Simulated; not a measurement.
# K2PtBr6 (Fm-3m, No. 225, 9 atoms in the cell; start COD 5910135)

All values below come from LDA (plane waves, PAW).

Run with plane-wave cutoff 520 eV, 6×6×6 k mesh, Fermi–Dirac smearing 0.01 eV, scalar-relativistic PAW data made under PBE.

Cell (relaxed at this level):

Space group Fm-3m (No. 225); a = b = c = 9.9816 Å, α = β = γ = 90.00°

```json
[
 {"atom": "Pt", "site": "4a", "symmetry": "m-3m", "x": "0.0000", "y": "0.0000", "z": "0.0000"},
 {"atom": "Br", "site": "24e", "symmetry": "4m.m", "x": "0.0000", "y": "0.0000", "z": "0.2453"},
 {"atom": "K", "site": "8c", "symmetry": "-43m", "x": "0.2500", "y": "0.2500", "z": "0.2500"}
]
```
(The calculation used a cell of 9 atoms; values per cell refer to that cell.)

```json
{
 "band_gap": "0.73 eV",
 "smallest_direct_gap_on_the_k_points_sampled": "0.77 eV",
 "Γ–Γ gap": "2.40 eV"
}
```

Note: the relaxation could not lower the start's symmetry, so a distorted cell can lie lower.

Spin–orbit coupling is not included; with these elements it can move the gap by several tenths of an eV or more.
